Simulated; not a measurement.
The reference is Cu3N (space group Pm-3m, No. 221; a = 3.787 Å).

Level of theory: DFT with r2SCAN, PAW potentials and a 500 eV plane-wave cutoff, scalar-relativistic without spin-orbit coupling.

For the base:

- Pressure: 0.00 GPa

The change: an isotropic linear strain of −0.60 %; the atoms relax in the strained cell.

Task: What happens to the energy relative to the base and pressure?

Result: The energy rises by 1.8 meV/atom; the pressure goes from zero to 2.42 GPa.

Whether these cells are dynamically stable was not tested. All final runs are without spin polarisation.
